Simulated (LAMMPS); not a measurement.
Disordered SiC (1:1) at 1600 K and zero pressure, started from the melt, with several potentials, in cells of their own sizes. No row is the zinc-blende crystal, and the values depend on how the melt was cooled.

Models:
- MEAM SiC.meam: classical MD, pair style meam, file SiC.meam (LAMMPS)
- SiC.edip: classical MD, pair style edip/multi, file SiC.edip (LAMMPS)
- SiC.gw: classical MD, pair style gw, file SiC.gw (LAMMPS)
- SiCGe.tersoff-Si(D)-C: classical MD, pair style tersoff, file SiCGe.tersoff (SiCGe.tersoff-Si(D)-C) (LAMMPS); Tersoff, Phys Rev B, 39, 5566 (1989)
- SiC_Erhart-Albe.tersoff: classical MD, pair style tersoff, file SiC_Erhart-Albe.tersoff (LAMMPS); Erhart and Albe, Phys Rev B, 71, 035211 (2005)

```tsv
potential	state	volume	first peak of g(r), C-Si	coordination number of C by Si	mean phonon frequency	rough cost (ms per atom and simulated ps)
SiC.edip	liquid	13.03 ± 0.04 Å³/atom	1.93 Å, height 4.9	2.32 (counted to 2.38 Å)	17.3 THz	3 to 10
MEAM SiC.meam	slow or partial motion within 42 ps, no clear phase	11.80 ± 0.01 Å³/atom	2.02 Å, height 5.8	3.47 (counted to 2.54 Å)	23.3 THz	10 to 30
SiC.gw	slow or partial motion within 60 ps, no clear phase	11.54 ± 0.05 Å³/atom	1.91 Å, height 7.4	3.76 (counted to 2.38 Å)	17.0 THz	3 to 10
SiCGe.tersoff-Si(D)-C	viscous melt or glass; no diffusion seen in 60 ps	13.78 ± 0.01 Å³/atom	1.86 Å, height 4.4	1.78 (counted to 2.34 Å)	20.3 THz	3 to 10
SiC_Erhart-Albe.tersoff	slow or partial motion within 60 ps, no clear phase	15.17 ± 0.02 Å³/atom	1.87 Å, height 5.8	2.17 (counted to 2.42 Å)	19.3 THz	1 to 3
```

Costs are rough: whole-run CPU time with set-up and analysis, from shared machines, in bands a factor of about three wide.

Caution: real SiC is a crystal at 1600 K, and at ambient pressure it sublimes or decomposes before or as it melts, so the liquid and the disordered states here are the models'.

Caution (row SiC.edip): a run this short can hold a crystal over, or a liquid under, the potential's own melting point, which these runs don't give.

Caution (rows SiC.gw; SiCGe.tersoff-Si(D)-C; SiC_Erhart-Albe.tersoff): enthalpy drifts during the constant-pressure average: a transition or slow ageing; fluctuation values are void.

States go by the mean squared displacement: a species diffuses where it passes 1.5 Å², still rises and gives D over 1e-6 cm²/s; a crystal has left its structure where atoms lie 0.35 Å off their sites on average or a cubic box changes its shape by 3 %, or the axial ratios of another lie 8 % off the starting cell's, which the potential's own relaxation can also do.

The ± values are statistical; the model's systematic error is not in them.
